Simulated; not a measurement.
The reference is AgI in the zinc blende structure (space group F-43m, No. 216; a = 6.6279 Å).

(Cell as relaxed with PBE.)

Levels (PAW): PBE (420 eV, no SOC); PBEsol (420 eV, without spin-orbit coupling).

Each level relaxes its own structure.

```json
[
 {"base": "volume per atom", "PBE": "36.39 Å³", "PBEsol": "33.54 Å³"},
 {"base": "lattice parameter a", "PBE": "6.628 Å", "PBEsol": "6.450 Å"},
 {"base": "band gap", "PBE": "1.34 eV", "PBEsol": "1.20 eV"}
]
```

The change: electrons 5.0×10^21 cm⁻³, on a uniform background at fixed cell.

```json
[
 {"quantity": "valley order (the lowest conduction-band minima on the path, energy above the VBM, named in the base's zone)", "PBE": "Γ 1.17 eV; L along ⟨111⟩ 2.66 eV", "PBEsol": "Γ 1.05 eV; L along ⟨111⟩ 2.52 eV"},
 {"quantity": "Fermi level relative to the doped band's edge (positive inside the band; to 0.05 eV)", "PBE": "+1.75 eV", "PBEsol": "+1.80 eV"}
]
```

Both order the valleys alike; their Fermi levels from the band edge differ by one rounding step (0.05 eV), too little to rank them. Neither level is exact; PBEsol is the comparison here, not a measurement.

Carriers are added with a uniform compensating background; total energy and stress of such cells depend on the potential's zero and are not compared; many-body gap narrowing is missing at this level. With I present, leaving out spin-orbit coupling can change the band edges. Stability against distortions was not tested.
